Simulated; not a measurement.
System: spinel HgCr2O4. Method: RPBE (plane waves, PAW).

Settings: plane-wave cutoff 520 eV, 8×8×8 k mesh, Fermi–Dirac smearing 0.01 eV, spin-polarised with parallel moments, scalar-relativistic PAW data made under PBE.

A third-order Birch–Murnaghan fit to the energies gives V0 = 12.405 Å³/atom, B0 = 143 GPa, B′ = 4.7.

| V (Å³/atom) | P (GPa) |
|---|---|
| 11.909 | ___ |
| 12.157 | ___ |
| 12.405 | 0.00 |
| 12.653 | ___ |
| 12.901 | ___ |

Q: Estimate the withheld pressures from this fit; the answers are the runs' own values.

A: 
- 11.909, P (GPa): 6.45
- 12.157, P (GPa): 3.04
- 12.653, P (GPa): -2.71
- 12.901, P (GPa): -5.13

The formula P = (3/2) B0 (x^(7/3) − x^(5/3)) [1 + (3/4)(B′ − 4)(x^(2/3) − 1)] with x = V0/V meets the computed pressures within 0.03 GPa when these rounded values are put in.

Note: the magnetic order was assumed, not searched for or taken from measurement; the volume lies 8 % above that of the published cell; functionals without U or exact exchange can leave correlated insulators metallic, so the missing gap need not be real.

Spin–orbit coupling is not included; it can open a gap where bands touch, and shift volumes and moduli.

Computed values are for the static lattice.

The program is a quantum-chemistry and plane-wave code.
